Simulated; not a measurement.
A geometry from early in the relaxation of SiCl3 on the (111) surface of silicon (2x2 Si adatom at T4; a constructed slab, bottom: 4 H on 4 bottom sites), one in a cell of 52 Å², started at the site 'bridge Si-Si (span 4.5 Å)'.

```
CELL_PARAMETERS angstrom
      7.73575     0.00000     0.00000
     -3.86787     6.69935     0.00000
      0.00000     0.00000    32.50000
ATOMIC_POSITIONS crystal
  Si 0.00000 0.00000 0.34132
  Si 0.50000 0.00000 0.34132
  Si 0.00000 0.50000 0.34132
  Si 0.50000 0.50000 0.34132
  Si 0.16667 0.33333 0.36561
  Si 0.66667 0.33333 0.36561
  Si 0.16667 0.83333 0.36561
  Si 0.66667 0.83333 0.36561
  Si 0.16722 0.33278 0.43868
  Si 0.66557 0.33278 0.43868
  Si 0.16722 0.83443 0.43868
  Si 0.66667 0.83333 0.43721
  Si 0.33333 0.16667 0.46410
  Si 0.83159 0.16318 0.46205
  Si 0.33682 0.66841 0.46205
  Si 0.83159 0.66841 0.46205
  Si 0.32618 0.16395 0.53793
  Si 0.82510 0.15527 0.53491
  Si 0.34026 0.67032 0.53463
  Si 0.82440 0.67082 0.53459
  Si 0.99235 0.99560 0.56436
  Si 0.49487 0.99939 0.56211
  Si 0.99645 0.49983 0.54807
  Si 0.49626 0.49727 0.56244
  Si 0.96179 0.97963 0.63991
  Si 0.48859 0.99560 0.63610
  Si 0.99464 0.49425 0.61770
  Si 0.49333 0.49533 0.63643
  Si 0.14632 0.33318 0.65258
  Si 0.68815 0.34155 0.65591
  Si 0.14291 0.80530 0.65357
  Si 0.61922 0.81169 0.66637
  H  0.00112 0.00056 0.29505
  H  0.49944 0.00056 0.29505
  H  0.00000 0.50000 0.29505
  H  0.49944 0.49888 0.29505
  Si 0.02038 0.49787 0.69553
  Si 0.39997 0.70376 0.73364
  Cl 0.60190 0.65561 0.77041
  Cl 0.39266 0.94807 0.76043
  Cl 0.12170 0.46046 0.76716
```

Model: 41-atom slab, 12.9 Å thick at the start with caps and adatoms under the adsorbate (thin: gaps and levels are the slab's own), 3x3x1 mesh, Fermi-Dirac 0.01 eV, dipole correction, one frame; no symmetry held; spin-polarised, no spin-orbit, no U, no dispersion correction.

### Question
Which of the free atoms feel forces over three tenths of the largest in PBE, and what are they? Held atoms (counted from 1): 1, 2, 3, 4, 5, 6, 7, 8, 9, 10, 11, 12, 13, 14, 15, 16, 33, 34, 35, 36.

### Answer


| atom | Fx (eV/Å) | Fy | Fz |
|---|---|---|---|
| Si38 | 0.71 | 0.33 | 0.28 |
| Cl39 | -0.41 | 0.06 | -0.33 |
| Cl41 | -0.34 | 0.03 | -0.33 |
| Si37 | 0.08 | -0.05 | 0.40 |
| Cl40 | 0.25 | -0.03 | -0.24 |
